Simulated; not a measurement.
Data:

```xyz
8
Lattice="3.0757 0.0000 0.0000 -1.5378 2.6636 0.0000 0.0000 0.0000 10.0707" Properties=species:S:1:pos:R:3 pbc="T T T"
Si     1.5378     0.8879     9.4447
Si     0.0000     1.7757     4.4093
Si     0.0000     0.0000     6.9275
Si     0.0000     0.0000     1.8922
C      1.5378     0.8879     7.5510
C      0.0000     1.7757     2.5156
C      0.0000     0.0000     5.0400
C      0.0000     0.0000     0.0046
```

Space group of this cell: P6_3mc. The cell is taken as given.

Computed with r2SCAN (plane waves, PAW).

The current runs along the normal of the first two printed vectors; no spin-orbit coupling. Scaled by the factor s: the length along the current (ions clamped). Meshes 12×12×4 and 12×12 across the current in all rows.

```
s     mean pressure (GPa)  slowest mid-gap decay constant κ (1/Å)
----  -------------------  --------------------------------------
0.97                  8.1                                       ?
1.00                  0.4                                   0.239
1.03                 -5.7                                   0.222
```

Task: Take the slope of the slowest mid-gap decay constant κ against ln s from the two given rows, extrapolate to s = 0.97, and say what the run there gives.

Result: Slope = (0.222 − 0.239) / ln 1.03 = -0.575 1/Å. The line gives 0.239 + (-0.575) × ln 0.97 = 0.257 1/Å. The run gives 0.252 1/Å, close to the line. κ is interpolated between energies 0.13 eV apart, which is too coarse to give the small remaining difference a meaning.
